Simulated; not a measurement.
## Band edges of wurtzite ZnS (P6_3mc) under uniaxial stress along c

Cell and atoms are relaxed with PBEsol to each stress (compression positive); bands and masses by r2SCAN with spin-orbit coupling, rigid bands (plane waves, PAW). Strains are changes of length against the unloaded cell.

```
ZnS
1.0
    3.78213     0.00000     0.00000
   -1.89107     3.27542     0.00000
    0.00000     0.00000     6.20780
Zn S
2 2
Direct
  0.33333   0.66667   0.00042
  0.66667   0.33333   0.50042
  0.33333   0.66667   0.37458
  0.66667   0.33333   0.87458
```

```csv
stress (GPa),strain c (%),strain basal x (%),gap (eV),mₑ* c,mₑ* basal x,mₕ* c,mₕ* basal x
-4.00,3.18,-0.74,2.609,0.166,0.23,1.65,0.95
-2.00,1.58,-0.38,2.739,0.177,0.23,1.60,0.96
-1.00,0.79,-0.19,2.795,0.183,0.22,1.56,0.98
0,0,0,2.848,0.189,0.22,1.50,1.02
1.00,-0.79,0.20,2.898,0.195,0.22,1.36,1.10
2.00,-1.57,0.41,2.934,0.20,0.22,1.00,1.22
4.00,-3.16,0.83,2.934,0.21,0.21,0.38,1.36
```

c is the direction of the load; basal y strains as basal x. Masses are conductivity masses at 300 K in electron masses.

From the two loads next to zero, find the Young modulus and the ratio of transverse to axial strain.

Between -1.00 and 1.00 GPa the strain along c changes by -1.58 % and that along basal x by 0.39 %. The modulus is 2.00/0.0158 = 127 GPa and the ratio of the strains 0.25 (PBEsol, atoms relaxed).

How fast does the gap move on either side of zero load?

Under tension, (2.795 − 2.848) eV over -1.00 GPa = 53 meV/GPa, or about -6.7 eV per unit strain; under compression, (2.898 − 2.848) eV over 1.00 GPa = 50 meV/GPa, or about -6.3 eV per unit strain. The two slopes part by 3 meV/GPa; gaps are resolved to about 0.01 eV, which allows 20 meV/GPa, so these rows don't tell them apart.

Masses are those of dilute carriers in rigid bands with one relaxation time, without polarons. Third decimals of gaps are kept for the arithmetic. Every relaxation keeps the wurtzite phase (space group P6_3mc under this load), so a transition, a distortion that breaks the symmetry or fracture can't show.

ZnS (P6_3mc) is not the form stable at room temperature and pressure; it is a metastable, high-pressure, high- or low-temperature or hypothetical form.
